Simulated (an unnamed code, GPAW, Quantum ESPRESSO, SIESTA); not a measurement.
Code comparison for MgBr2 (P1, 3 atoms in the cell)

Self-consistent single point, at a second geometry (atoms moved at random). First geometry:

```xyz
3
Lattice="3.7614 0.0000 0.0000 -1.8807 3.2575 0.0000 0.0000 0.0000 6.2425" Properties=species:S:1:pos:R:3 pbc="T T T"
Mg     0.0000     0.0000     0.0000
Br     0.0000     2.1717     1.4575
Br     1.8807     1.0858     4.7850
```

Second geometry:
```
CELL_PARAMETERS angstrom
      3.76142     0.00000     0.00000
     -1.88071     3.25748     0.00000
      0.00000     0.00000     6.24251
ATOMIC_POSITIONS crystal
  Mg 0.99325 0.00446 0.00231
  Br 0.34399 0.66036 0.23833
  Br 0.66276 0.33518 0.75936
```

Shared settings, as the unnamed code writes them: kpoints.mp_grid.grid = 10 10 6; scf.occupations.method = fixed. Potentials and cutoffs stand in the table.

```json
[
 {"code": "SIESTA", "model": "LDA PW92, numerical atomic orbitals TZP, PseudoDojo LDA standard norm-conserving potentials (rewritten from UPF to PSML)", "ΔF from the first geometry (meV/atom)": "-7.3", "pressure (GPa)": "1.15", "largest force (eV/Å)": "0.519", "gap on the mesh (eV)": "4.536", "cutoff": "grid 300 Ry"},
 {"code": "GPAW", "model": "LDA (Perdew-Wang 92), GPAW PAW datasets LDA (gpaw-data 1.0.1)", "ΔF from the first geometry (meV/atom)": "0.0", "pressure (GPa)": "-0.02", "largest force (eV/Å)": "0.270", "gap on the mesh (eV)": "4.257", "cutoff": "850 eV"},
 {"code": "unnamed code", "model": "LDA (PW92), default PAW files made with PBE", "ΔF from the first geometry (meV/atom)": "0.1", "pressure (GPa)": "-0.08", "largest force (eV/Å)": "0.269", "gap on the mesh (eV)": "4.246", "cutoff": "default"},
 {"code": "Quantum ESPRESSO", "model": "LDA (PZ), GBRV 1.5 ultrasoft (LDA) pseudopotentials", "ΔF from the first geometry (meV/atom)": "0.0", "pressure (GPa)": "-0.08", "largest force (eV/Å)": "0.271", "gap on the mesh (eV)": "4.244", "cutoff": "40 Ry"}
]
```

Size of the force on each atom (eV/Å): Sizes of forces hide their directions.

```
code                Mg1    Br2    Br3
----------------  -----  -----  -----
SIESTA            0.327  0.519  0.244
GPAW              0.270  0.240  0.055
unnamed           0.269  0.235  0.060
Quantum ESPRESSO  0.271  0.239  0.055
```

Gaps are read on the mesh.

The spread over the programs that give each value: ΔF from the first geometry within 7.4 meV/atom; pressure within 1.23 GPa; largest force within 0.250 eV/Å; gap on the mesh within 0.292 eV.

SIESTA uses small atom-centred bases, whose incompleteness enters pressures, forces and empty levels differently from a plane-wave cutoff. The unnamed code's pressure is given at a fixed set of plane waves, as the other plane-wave codes print theirs. The same LDA comes in different parametrisations, which differ slightly. In the pressure, SIESTA (by 1.23) lies more than 1 GPa from the median of the plane-wave programs. In the gap, SIESTA (by 0.290) lies more than 0.12 eV from the median of the plane-wave programs. In the force vectors, SIESTA (by 0.329) lies more than 0.08 eV/Å from the median of the plane-wave programs.

The starting cell comes from a database of computed structures (which also holds hypothetical and non-ambient phases and stackings), without a prior relaxation at this level. Its lattice was rescaled by a random factor within 2.5 % of one. For this run, on top of that: atoms moved at random.

Left out of this page: CP2K (unsound by tests on forces, stress, charge or solver warnings).

Keys are those of the unnamed code.
